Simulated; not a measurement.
Worked example: self-consistent single point of Al₂Ru (C2, 6 atoms in the cell) in the unnamed code.

Level of theory: LDA (PW92), default PAW files made with PBE (plane waves; the unnamed code).

```
Al2Ru
1.0
    0.00000     4.00978     4.41348
    2.36424     0.00000     4.41348
    2.36424     4.00978     0.00000
Al Ru
4 2
Direct
  0.07906   0.42094   0.07906
  0.42094   0.07906   0.42094
  0.17094   0.82906   0.17094
  0.82906   0.17094   0.82906
  0.75566   0.75566   0.74434
  0.50000   0.50000   0.50000
```

Reference input (self-consistent single point, DFT, LDA (PW92), plane waves, default PAW files made with PBE): basis.ecutwfc = 420 eV; kpoints.mp_grid.grid = 5 5 5; hamiltonian.xc = lda; hamiltonian.pseudopotentials = {kind: paw} (the program's default PAW files); scf.occupations.method = fermi_dirac; scf.occupations.width = 0.1 eV. This run's input differs from it in these lines:

Unnamed-code input:
```diff
@@ -14,3 +14,3 @@
 basis:
-  ecutwfc: 420.0
+  ecutwfc: 145.0
 kpoints:
```

Log, with long lists cut:

```
SCF iter   1: F=—  HF=-13488.674116 eV  |F-HF|=—  |Δ(HF+E_count)|=         —  Δρ=3.12e-1  dr2=8.48e1  ethr=1.77e-3  ⟨swp⟩=6.5  Hψ=5030  notcnv=0
all-band conjugate gradients solve this SCF's bands
preconditioner: auto → none
SCF iter   2: F=—  HF=-13467.228916 eV  |F-HF|=—  |Δ(HF+E_count)|=    2.14e1  Δρ=1.61e-1  dr2=2.28e1  ethr=1.77e-3  ⟨swp⟩=3.2  Hψ=2904  notcnv=0
   [... lines left out ...]
SCF iter   6: F=—  HF=-13460.246573 eV  |F-HF|=—  |Δ(HF+E_count)|=   3.55e-4  Δρ=2.87e-4  dr2=1.54e-4  ethr=3.06e-6  ⟨swp⟩=2.0  Hψ=1592  notcnv=0
SCF iter   7: F=—  HF=-13460.246533 eV  |F-HF|=—  |Δ(HF+E_count)|=   4.01e-5  Δρ=1.06e-4  dr2=1.07e-5  ethr=3.49e-7  ⟨swp⟩=2.0  Hψ=1594  notcnv=0
SCF iter   8: F=—  HF=-13460.246532 eV  |F-HF|=—  |Δ(HF+E_count)|=   1.14e-6  Δρ=1.62e-5  dr2=2.99e-7  ethr=2.44e-8  ⟨swp⟩=2.2  Hψ=1470  notcnv=0
SCF iter   9: F=-13460.246531 eV  HF=-13460.246532 eV  |F-HF|=8.91e-8  |Δ(HF+E_count)|=   2.90e-8  Δρ=7.56e-6  dr2=9.75e-8  ethr=2.27e-10  ⟨swp⟩=5.0  Hψ=3542  notcnv=0
SCF 1 converged in 9 iterations: F = -13460.246531 eV  dr2 = 9.75e-8
Free energy (F): -13460.246531 eV
Internal energy: -13460.225766 eV  (E = F + TS)
E sigma→0 (E₀):  -13460.236149 eV
Entropy (-TS):   -0.020765 eV (-3.461 meV/atom)
Fermi energy:    13.960190 eV
--- Forces (eV/Å), atoms counted from 1 ---
  atom   1  Al    -0.02816927     0.20277010     0.07204685
  atom   2  Al     0.02816927    -0.20277010     0.07204685
  atom   3  Al    -0.21340736    -0.21049324     0.41722103
  atom   4  Al     0.21340736     0.21049324     0.41722103
  atom   5  Ru     0.00000000     0.00000000    -0.23450829
  atom   6  Ru     0.00000000     0.00000000    -0.74429891
--- Stress (GPa, compression-positive) ---
        2.268270       1.546624       0.000000
        1.546624      -4.603785       0.000000
        0.000000       0.000000       9.774788
  P = ⅓ Tr σ = 2.4798 GPa (24.798 kbar)
  The stress holds the Pulay correction. Without it, at fixed plane waves, as pw.x and ABINIT print it: P = -624.5891 GPa
```

The run converged in 9 iterations. Against the reference run the free energy rises by 18.7 eV/atom, the pressure goes from -7.05 to 2.48 GPa and the largest force goes from 0.709 eV/Å on atom 5 to 0.744 eV/Å on atom 6. Its size hardly changes, but it sits on the other Ru atom: the forces are not usable at this cutoff.

The starting cell comes from a database of computed structures (which also holds hypothetical and non-ambient phases and stackings), without a prior relaxation at this level. Its lattice was rescaled by up to half a per cent. One atom (Ru, atom 5) was moved a little off its site on purpose, which lowers the symmetry from Fddd to C2. Spin polarisation is off. The unnamed code's pressure includes its estimate of the finite-basis (Pulay) stress. Without the estimate this run gives -624.59 GPa. The cutoff lies below the one recommended for these files.
